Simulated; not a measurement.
Cu on the 1x1 (111) surface of fcc Cu, one in a 2x2 cell, energies for each (22.8 Å²). Energies are against an atom of fcc Cu, without zero-point or thermal terms; each row is named by its start.

Calculation: PBE (plane waves to 420 eV, PAW).

Model: 17-atom slab, 6.2 Å thick at the start under the adsorbate (thin: gaps and levels are the slab's own), 6x6x1 mesh, Fermi-Dirac 0.1 eV, dipole correction, 8 atoms held, the rest relaxed; each run with such symmetry as its start has; no spin, no spin-orbit, no U, no dispersion correction.

A negative adsorption energy means that the adsorbate is more stable on the surface than in its reference. Starts that drift may end in the same place. Heights count from the host atoms within 0.3 Å of the top one.

| starting site | E_ads (eV) | height (Å) | nearest host atom (Å) | bonded to | Δ work function (eV) | lateral drift (Å) |
|---|---|---|---|---|---|---|
| top Cu | [?] | 1.86 | Cu 2.22 | Cu | [?] | 0.0 |
| hollow Cu-Cu-Cu over Cu at depth 2.1 Å | 0.95 | 1.85 | Cu 2.40 | 3 Cu | -0.91 | 0.0 |
| hollow Cu-Cu-Cu over Cu at depth 4.1 Å | 0.94 | 1.85 | Cu 2.39 | 3 Cu | -0.91 | 0.0 |
| bridge Cu-Cu (span 2.6 Å) | 0.94 | 1.85 | Cu 2.39 | 3 Cu | -0.91 | 0.7 |

Q: What belongs in the gaps?

A: 
- top Cu, E_ads (eV): 1.42
- top Cu, Δ work function (eV): -0.92
